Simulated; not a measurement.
Results of LDA (plane waves, PAW) for L1₂ (Cu3Au-type) Pt₃Co.

Run with plane-wave cutoff 520 eV, 14×14×14 k mesh, Fermi–Dirac smearing 0.05 eV, spin-polarised with parallel moments, scalar-relativistic PAW data made under PBE.

The cell has the measured lattice: a = b = c = 3.8310 Å, α = β = γ = 90.00°.

What does this level give for the magnetic moment (largest site, within a sphere)?


* **magnetic moment (largest site, within a sphere)**: 1.84 μB

The run finds no gap.

Note: cell and atoms aren't relaxed at this level (pressure -6.4 GPa).

Moments are spin moments.

Spin–orbit coupling is not included.

Static lattice: no zero-point or thermal effects.

Computing time: very roughly 60 core-seconds.
